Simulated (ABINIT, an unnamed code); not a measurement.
An ABINIT input for a self-consistent single point of InRh (Pm-3m, 2 atoms in the cell) (DFT, PBEsol, plane waves, norm-conserving pseudopotentials (PseudoDojo nc-sr-04 PBEsol standard)):

```
# InRh, PseudoDojo nc-sr-04 PBEsol standard
pp_dirpath "./"
pseudos "In.upf, Rh.upf"
acell 3.1454860000 3.1454860000 3.1454860000 Angstrom
rprim
         1.0000000000    0.0000000000    0.0000000000
         0.0000000000    1.0000000000    0.0000000000
         0.0000000000    0.0000000000    1.0000000000
natom 2
ntypat 2
znucl 49 45
typat 1 2
xcart
         0.0000000000    0.0000000000    0.0000000000
         1.5727430000    1.5727430000    1.5727430000
      Angstrom
ecut 44
ixc -116133
occopt 7
tsmear 0.00734986
nband 21
kptopt 1
ngkpt 10 10 10
nshiftk 1
shiftk 0 0 0
nstep 100
tolvrs 1.0e-10
prtwf 0
prtden 0
prtvol 1
enunit 1
```

**Question.** Write the same calculation as an input for the unnamed code.

**Answer.** One input that does it (others would too):

Unnamed-code input:
```yaml
# InRh
crystal:
  lattice:
    - [3.145486, 0.000000, 0.000000]
    - [0.000000, 3.145486, 0.000000]
    - [0.000000, 0.000000, 3.145486]
  atoms:
    - { symbol: In, position_ang: [0.000000, 0.000000, 0.000000] }
    - { symbol: Rh, position_ang: [1.572743, 1.572743, 1.572743] }
basis:
  ecutwfc: 30.9 Ry
kpoints:
  mp_grid: { grid: [10, 10, 10] }
hamiltonian:
  xc: pbesol
  pseudopotentials: { paw: { folder: ./paw }, kind: paw }
scf:
  occupations: { method: gaussian, width: 0.0147 Ry }
output:
  forces: true
  eigenvalues: true
  stress: true
```

Basis, cutoffs, solver keys and any potentials are the target program's own. This input uses DFT, PBEsol, plane waves, PAW files made with PBE. The width in Ry is rounded to four decimals. Both were run: pressure 8.71 GPa in ABINIT and 8.01 in the unnamed code. The unnamed code's pressure is the one without its finite-basis correction.

On ABINIT: the starting cell comes from a database of computed structures (which also holds hypothetical and non-ambient phases and stackings), without a prior relaxation at this level. For this run, on top of that: lattice scaled by 0.98. Spin polarisation is off. With a pressure of about 9 GPa the cell is away from its equilibrium volume at this level.

On the unnamed code: the starting cell comes from a database of computed structures (which also holds hypothetical and non-ambient phases and stackings), without a prior relaxation at this level. For this run, on top of that: lattice scaled by 0.98. Spin polarisation is off. With a pressure of about 8 GPa the cell is away from its equilibrium volume at this level.
